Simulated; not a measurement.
# LiFeAs under a change: ↑↓↑↓ start, q = (1/2, 1/2, 1/2), 12 atoms

Take LiFeAs (space group P4/nmm, No. 129; a = 3.728 Å, c = 6.055 Å; weakly magnetic (sensitive to the mesh)) as the base.

Perturbation: the moments start antiparallel in the pattern ↑↓↑↓ in a 12-atom cell (cell doubled with q = (1/2, 1/2, 1/2) in the reciprocal basis of the base), and the cell is relaxed again.

Calculations: plane-wave PAW DFT at the PBEsol level (unnamed code 420 eV), without spin-orbit coupling. k-mesh 9×9×9 (Γ-centred); smearing 0.05 eV (Fermi–Dirac), for the changed cell.

| quantity | base | changed | shift |
|---|---|---|---|
| volume per atom | 14.03 Å³ | 14.09 Å³ | +0.06 Å³ |
| space group (of the atoms, moments ignored) | P4/nmm (No. 129) | Cmme (No. 67) | – |
| shortest interatomic distance | 4.361 bohr | 4.402 bohr | +0.0416 bohr |
| energy relative to the base (σ→0) (to 0.01 eV only: unlike meshes or grids) | 0.00 eV/atom | -0.01 eV/atom | -0.01 eV/atom |
| band gap | zero | zero | – |
| magnetic state | weakly magnetic (sensitive to the mesh) | antiferromagnetic (moments cancel) | – |
| largest site moment | 0.29 μB | 1.15 μB | +0.86 μB |

Final structure:

```xyz
12
Lattice="-2.6583 6.1307 2.5936 2.6583 -6.1307 2.5936 2.6583 6.1307 -2.5936" Properties=species:S:1:pos:R:3 pbc="T T T"
Li     1.3291    -2.0600     2.5936
Li     1.3291     4.0707     2.5936
Li     1.3291     8.1907     0.0000
Li     1.3291     2.0600     0.0000
Fe     0.0000     6.1307     1.2968
Fe     0.0000     0.0000     1.2968
Fe     2.6583     0.0000     1.2968
Fe     0.0000     0.0000     3.8904
As     1.3291     1.4067     2.5936
As     3.9874     1.4067     0.0000
As     1.3291     4.7240     0.0000
As    -1.3291     4.7240     2.5936
```

Other magnetic orders, which the real material may have, were not ruled out. Stability against distortions was not tested. Seeded moments were not kept for the base.
